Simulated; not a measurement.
Start from VN in the rock salt structure (space group Fm-3m, No. 225; a = 4.105 Å; ferromagnetic).

The other end (x = 1) is TaN in the rock salt structure (space group Fm-3m, No. 225): 10.62 Å³/atom, gap zero; this end may not be an ambient phase.

Level of theory: Kohn–Sham DFT with the r2SCAN functional, run with PAW and 500 eV plane waves, no spin-orbit coupling, earlier PAW set.

Ta replaces a fraction x of V; each row is one arrangement (x, atoms in the cell, starting space group or random), fully relaxed.

One change was made to it. Results:

| quantity | base | after |
|---|---|---|
| shortest interatomic distance | 2.052 Å | 2.069 Å |
| deviation of the volume from the linear (Vegard-type) interpolation | – | +2.7 % |
| largest site moment | 0.30 μB | 1.67 μB |

**Question.** Which change produced these results?
A) x(Ta) = 0.75, 8 atoms, C2/m
B) x(Ta) = 0.25, 8 atoms, R-3m
C) x(Ta) = 0.667, 6 atoms, Immm

**Answer.** A, x(Ta) = 0.75, 8 atoms, C2/m. For comparison, the shortest interatomic distance in the other runs: x(Ta) = 0.667, 6 atoms, Immm gives 2.132 Å; x(Ta) = 0.25, 8 atoms, R-3m gives 2.078 Å.

The magnetic state is the one reached from the starting moments; the real material's order can differ, and small cells can't hold many antiferromagnetic ones. These are small ordered cells, not random alloys; other orderings at the same x differ. No phonon test of stability was made. Seeded moments were not kept for the base and x(Ta) = 0.25, 8 atoms, R-3m. Spin-polarised in the final run: Ta3VN4, base, Ta2VN3 and TaV3N4; the other runs are not. This is not the structure that TaN has at room temperature and ambient pressure.
